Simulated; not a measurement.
```yaml
crystal:
  lattice:
    - [3.21716, 0.00000, 0.00000]
    - [-1.60858, 2.78614, 0.00000]
    - [0.00000, 0.00000, 31.48744]
  atoms:
    - { symbol: Ga, position: [0.00000, 0.00000, 0.99995] }
    - { symbol: N, position: [0.00000, 0.00000, 0.06257] }
    - { symbol: Ga, position: [0.66667, 0.33333, 0.08320] }
    - { symbol: N, position: [0.66667, 0.33333, 0.14587] }
    - { symbol: Ga, position: [0.33333, 0.66667, 0.16658] }
    - { symbol: N, position: [0.33333, 0.66667, 0.22924] }
    - { symbol: Ga, position: [0.00000, 0.00000, 0.25000] }
    - { symbol: N, position: [0.00000, 0.00000, 0.31260] }
    - { symbol: Ga, position: [0.33333, 0.66667, 0.33329] }
    - { symbol: N, position: [0.33333, 0.66667, 0.39590] }
    - { symbol: Ga, position: [0.00000, 0.00000, 0.41653] }
    - { symbol: N, position: [0.00000, 0.00000, 0.47920] }
    - { symbol: Ga, position: [0.66667, 0.33333, 0.49991] }
    - { symbol: N, position: [0.66667, 0.33333, 0.56257] }
    - { symbol: Ga, position: [0.33333, 0.66667, 0.58333] }
    - { symbol: N, position: [0.33333, 0.66667, 0.64594] }
    - { symbol: Ga, position: [0.66667, 0.33333, 0.66662] }
    - { symbol: N, position: [0.66667, 0.33333, 0.72924] }
    - { symbol: Ga, position: [0.33333, 0.66667, 0.74986] }
    - { symbol: N, position: [0.33333, 0.66667, 0.81254] }
    - { symbol: Ga, position: [0.00000, 0.00000, 0.83324] }
    - { symbol: N, position: [0.00000, 0.00000, 0.89590] }
    - { symbol: Ga, position: [0.66667, 0.33333, 0.91666] }
    - { symbol: N, position: [0.66667, 0.33333, 0.97927] }
```

Level of theory: PBE (plane waves to 420 eV, PAW). Spin–orbit coupling is left out; PBE gaps are too small against experiment. Its k-point mesh 9×9×1, Fermi–Dirac width 0.01 eV.

Task: Which polytype is this, and how does it compare with the cubic form?

Result: GaN 12R (hcch), stacking ACBABACBCBAC, hexagonality 50 %, space group R3m (a stacking that need not occur in nature); -2.7 meV/atom against 3C, layer spacing over a = 0.8156 (ideal 0.8165), PBE gap 1.62 eV.
